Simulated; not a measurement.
## Au, response to strain

Take Au in the fcc (Cu type) structure (space group Fm-3m, No. 225; relaxed with 0.1 eV smearing) as the base.

```
Au
1.0
    0.00000     2.07894     2.07894
    2.07894     0.00000     2.07894
    2.07894     2.07894     0.00000
Au
1
Cartesian
  0.00000   0.00000   0.00000
```

Cartesian axes are those of the cell as printed.

Strains are applied to the cell and any free atomic positions relax; under biaxial strain the out-of-plane vector relaxes too.

Level of theory: DFT with PBE, PAW potentials and a 420 eV plane-wave cutoff, no spin-orbit coupling.

Candidates:
(a) biaxial strain +3.00 %, plane normal [001], relaxed out of plane
(b) biaxial strain −1.50 %, plane normal [001], relaxed out of plane
(c) biaxial strain −2.50 %, plane normal [001], relaxed out of plane
(d) biaxial strain +1.50 %, plane normal [001], relaxed out of plane
(e) biaxial strain +2.50 %, plane normal [001], relaxed out of plane

Q: Order them by out-of-plane strain, highest first.

A: (c) biaxial strain −2.50 %, plane normal [001], relaxed out of plane (+4.30 %), (b) biaxial strain −1.50 %, plane normal [001], relaxed out of plane (+2.63 %), (d) biaxial strain +1.50 %, plane normal [001], relaxed out of plane (-2.63 %), (e) biaxial strain +2.50 %, plane normal [001], relaxed out of plane (-4.35 %), (a) biaxial strain +3.00 %, plane normal [001], relaxed out of plane (-5.20 %)

No phonon test of stability was made.
